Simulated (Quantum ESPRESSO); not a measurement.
Output of a Quantum ESPRESSO run (abridged):

```
     Message from routine setup:
     using ibrav=0 with symmetry is DISCOURAGED, use correct ibrav instead
     G-vector sticks info
     --------------------
     sticks:   dense  smooth     PW     G-vecs:    dense   smooth      PW
     Sum        3445    1711    513                83293    29367    4771

     bravais-lattice index     =            0
     lattice parameter (alat)  =      11.0394  a.u.
     unit-cell volume          =     616.2617 (a.u.)^3
     number of atoms/cell      =            5
     number of atomic types    =            3
     number of electrons       =        70.00
     number of Kohn-Sham states=           42
     kinetic-energy cutoff     =      50.0000  Ry
     charge density cutoff     =     400.0000  Ry
     scf convergence threshold =      1.0E-09
     mixing beta               =       0.3000
     number of iterations used =            8  plain     mixing
     Exchange-correlation= SLA  PW   PSX  PSC
                           (   1   4  10   8   0   0   0)

     crystal axes: (cart. coord. in units of alat)
               a(1) = (  -0.365806   0.365806   0.855787 )
               a(2) = (   0.365806  -0.365806   0.855787 )
               a(3) = (   0.365806   0.365806  -0.855787 )

     reciprocal axes: (cart. coord. in units 2 pi/alat)
               b(1) = (  0.000000  1.366845  0.584257 )
               b(2) = (  1.366845  0.000000  0.584257 )
               b(3) = (  1.366845  1.366845  0.000000 )

     ./ca_pbesol_v1.uspp.F.UPF
     Pseudo is Ultrasoft + core correction, Zval = 10.0
     Using radial grid of  845 points,  6 beta functions with:
     Q(r) pseudized with  8 coefficients,  rinner =    1.500   1.500   1.500
                                                       1.500   1.500

     ./ge_pbesol_v1.4.uspp.F.UPF
     Pseudo is Ultrasoft + core correction, Zval = 14.0
     Using radial grid of  873 points,  6 beta functions with:
     Q(r) pseudized with  8 coefficients,  rinner =    1.400   1.400   1.400
                                                       1.400   1.400

     ./ru_pbesol_v1.2.uspp.F.UPF
     Pseudo is Ultrasoft + core correction, Zval = 16.0
     Using radial grid of  967 points,  6 beta functions with:
     Q(r) pseudized with  8 coefficients,  rinner =    1.300   1.300   1.300
                                                       1.300   1.300

     atomic species   valence    mass     pseudopotential
     Ca               10.00    40.07800     Ca( 1.00)
     Ge               14.00    72.63000     Ge( 1.00)
     Ru               16.00   101.07000     Ru( 1.00)

      8 Sym. Ops. (no inversion) found

   Cartesian axes

     site n.     atom                  positions (alat units)
         1        Ca     tau(   1) = (   0.0000000   0.0000000   0.0085596  )
         2        Ge     tau(   2) = (   0.0000000   0.0000000   0.6268985  )
         3        Ge     tau(   3) = (   0.0000000   0.0000000   1.0846763  )
         4        Ru     tau(   4) = (   0.0000000   0.3658059   0.4278937  )
         5        Ru     tau(   5) = (   0.3658059   0.0000000   0.4278937  )

     number of k points=    18  Gaussian smearing, width (Ry)=  0.0073
                       cart. coord. in units 2pi/alat
        k(    1) = (   0.0000000   0.0000000   0.0000000), wk =   0.0160000
        k(    2) = (   0.2733690   0.2733690   0.0000000), wk =   0.0640000
        k(    3) = (   0.5467380   0.5467380   0.0000000), wk =   0.0640000
   [... 15 lines left out ...]

     Dense  grid:    83293 G-vectors     FFT dimensions: (  72,  72,  72)

     Smooth grid:    29367 G-vectors     FFT dimensions: (  50,  50,  50)

     Initial potential from superposition of free atoms

     starting charge      67.9932, renormalised to      70.0000

     negative rho (up, down):  1.437E-01 0.000E+00

     Self-consistent Calculation

     iteration #  1     ecut=    50.00 Ry     beta= 0.30
     Davidson diagonalization with overlap
     ethr =  1.00E-02,  avg # of iterations =  2.0

     negative rho (up, down):  1.426E-01 0.000E+00

     total energy              =    -889.88908125 Ry
     estimated scf accuracy    <       1.33687702 Ry

     iteration #  2     ecut=    50.00 Ry     beta= 0.30
     Davidson diagonalization with overlap
     ethr =  1.91E-03,  avg # of iterations =  2.0

     negative rho (up, down):  1.423E-01 0.000E+00

     total energy              =    -889.85550161 Ry
     estimated scf accuracy    <       0.24233081 Ry

     iteration #  3     ecut=    50.00 Ry     beta= 0.30
     Davidson diagonalization with overlap
     ethr =  3.46E-04,  avg # of iterations =  2.4

     negative rho (up, down):  1.424E-01 0.000E+00

     total energy              =    -889.90179730 Ry
     estimated scf accuracy    <       0.02982017 Ry

   [... 7 blocks of this kind left out ...]

     iteration # 11     ecut=    50.00 Ry     beta= 0.30
     Davidson diagonalization with overlap
     ethr =  1.54E-11,  avg # of iterations =  2.4

     negative rho (up, down):  1.428E-01 0.000E+00

     total energy              =    -889.90413953 Ry
     estimated scf accuracy    <          2.0E-09 Ry

     iteration # 12     ecut=    50.00 Ry     beta= 0.30
     Davidson diagonalization with overlap
     ethr =  2.87E-12,  avg # of iterations =  3.7

     negative rho (up, down):  1.428E-01 0.000E+00

     End of self-consistent calculation

          k = 0.0000 0.0000 0.0000 (  3653 PWs)   bands (ev):

   -58.4805 -58.4531 -28.6771 -28.6771 -28.5118 -28.5118 -28.4455 -28.4076
   -27.0788 -10.5780 -10.5370 -10.5370 -10.5009 -10.4982 -10.4914 -10.4914
   -10.4817 -10.4661 -10.4577  -8.2065  -8.2065  -8.1242   2.8134   5.4822
     8.3989   9.8009   9.8009  10.1992  11.1420  11.8878  11.8878  12.8398
    13.2128  13.4345  13.6380  13.6380  14.6581  14.7854  16.9785  16.9785
    17.3113  17.4446

          k = 0.2734 0.2734 0.0000 (  3691 PWs)   bands (ev):

   -58.4757 -58.4578 -28.6852 -28.6149 -28.5778 -28.5062 -28.4383 -28.4135
   -27.0774 -10.5787 -10.5412 -10.5403 -10.5011 -10.4984 -10.4945 -10.4928
   -10.4804 -10.4676 -10.4577  -8.2201  -8.2167  -8.1227   3.3020   5.6360
     8.6828   9.4262  10.1418  10.6686  10.7584  10.7586  12.5595  12.6231
    12.8106  12.8537  13.0395  13.2288  14.2796  15.1872  15.4805  17.6152
    18.0379  18.1286

   [... 16 blocks of this kind left out ...]

     the Fermi energy is    13.4140 ev

!    total energy              =    -889.90413953 Ry
     estimated scf accuracy    <          2.4E-10 Ry
     smearing contrib. (-TS)   =      -0.00087293 Ry
     internal energy E=F+TS    =    -889.90326660 Ry

     The total energy is F=E-TS. E is the sum of the following terms:
     one-electron contribution =    -439.86569385 Ry
     hartree contribution      =     268.17046588 Ry
     xc contribution           =    -178.86934420 Ry
     ewald contribution        =    -539.33869444 Ry

     convergence has been achieved in  12 iterations

     negative rho (up, down):  1.428E-01 0.000E+00

     Forces acting on atoms (cartesian axes, Ry/au):

     atom    1 type  1   force =     0.00000000    0.00000000   -0.00520467
     atom    2 type  2   force =    -0.00000000    0.00000000   -0.00360396
     atom    3 type  2   force =     0.00000000    0.00000000    0.00528168
     atom    4 type  3   force =     0.00000000   -0.00000000    0.00176347
     atom    5 type  3   force =     0.00000000    0.00000000    0.00176347

     Total force =     0.008614     Total SCF correction =     0.000061

     negative rho (up, down):  1.428E-01 0.000E+00
          total   stress  (Ry/bohr**3)                   (kbar)     P=      -36.11
  -0.00026160  -0.00000000  -0.00000000          -38.48       -0.00       -0.00
   0.00000000  -0.00026160   0.00000000            0.00      -38.48        0.00
  -0.00000000   0.00000000  -0.00021312           -0.00        0.00      -31.35

   JOB DONE.
```

Write an input that gives this output.

Other spellings and defaults could give the same log, and not every line can be read from it. The input that was run (DFT, PBEsol, plane waves, GBRV 1.5 ultrasoft (PBESOL) pseudopotentials):

```fortran
&control
 calculation = 'scf'
 prefix = 'Ca(GeRu)2'
 outdir = './tmp/'
 pseudo_dir = './'
 tprnfor = .true.
 tstress = .true.
/
&system
 ibrav = 0
 nat = 5
 ntyp = 3
 ecutwfc = 50
 ecutrho = 400
 occupations = 'smearing'
 smearing = 'gauss'
 degauss = 0.0073499
/
&electrons
 conv_thr = 1.0d-9
 mixing_beta = 0.3
/
ATOMIC_SPECIES
Ca    40.0780  ca_pbesol_v1.uspp.F.UPF
Ge    72.6300  ge_pbesol_v1.4.uspp.F.UPF
Ru   101.0700  ru_pbesol_v1.2.uspp.F.UPF
CELL_PARAMETERS angstrom
  -2.136967000     2.136967000     4.999343000
   2.136967000    -2.136967000     4.999343000
   2.136967000     2.136967000    -4.999343000
ATOMIC_POSITIONS angstrom
Ca    0.000000000    0.000000000    0.050003429
Ge    0.000000000    0.000000000    3.662218721
Ge    0.000000000    0.000000000    6.336467279
Ru    0.000000000    2.136967000    2.499671500
Ru    2.136967000    0.000000000    2.499671500
K_POINTS automatic
5 5 5  0 0 0
```

The starting cell comes from a database of computed structures (which also holds hypothetical and non-ambient phases and stackings), without a prior relaxation at this level. Its lattice was rescaled by up to half a per cent. One atom was moved a little off its site on purpose. Spin polarisation is off. With a pressure of about -4 GPa the cell is away from its equilibrium volume at this level.
